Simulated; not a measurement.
We look at the formation energy of LaC (rock salt, Fm-3m) from the elements. Reaction: C (graphite) + La (P6₃/mmc) → LaC (rock salt). A negative value means that the right-hand side lies lower. The value is per atom of the solid.

LaC (rock salt, Fm-3m), 2 atoms in the cell; this is a structure built by hand that this text hasn't matched to a measured one, k-point mesh 10×10×10 on the run's own vectors.
```
CELL_PARAMETERS angstrom
      0.00000     2.68787     2.68787
      2.68787     0.00000     2.68787
      2.68787     2.68787     0.00000
ATOMIC_POSITIONS crystal
  La 0.00000 0.00000 0.00000
  C  0.50000 0.50000 0.50000
```

C (graphite, P6₃/mmc), 4 atoms in the cell, k-point mesh 18×18×6 on the run's own vectors. Conventional cell: a = 2.465 Å, b = 2.465 Å, c = 6.742 Å, α = 90.00°, β = 90.00°, γ = 120.00°.

La (P6₃/mmc), 4 atoms in the cell, k-point mesh 18×18×6 on the run's own vectors. Conventional cell: a = b = 3.673 Å, c = 11.797 Å, α = β = 90.00°, γ = 120.00°.

Plane-wave PAW calculations with the program, its default PAW set, cutoff 420 eV, 500 eV for r2SCAN. The structures are at rest with PBE+D3(BJ); other levels are single points on them. Neutral cells; Fermi-Dirac smearing of at most 0.10 eV in the solids, energies taken to zero width. The lattices are those relaxed with PBE+D3(BJ), so at other levels the solids can be strained, which adds to the spread. A dispersion term (D3(BJ), or D4 for r2SCAN) was computed beside these levels and is taken off wherever the name lacks it. Static lattices, no vibrational contributions. The runs are scalar-relativistic, without spin-orbit coupling.

Q: Estimate the value that PBE returns for this input.

A: 0.39 eV/atom, for C (graphite) + La (P6₃/mmc) → LaC (rock salt).

Q: List the value at the remaining levels and say how far they part.

A: 
```csv
Level,value (eV/atom),less PBE
PBE+D3(BJ),0.37,-0.02
r2SCAN,0.28,-0.11
```

The levels shown span 0.11 eV/atom, from r2SCAN (0.28) to PBE (0.39).
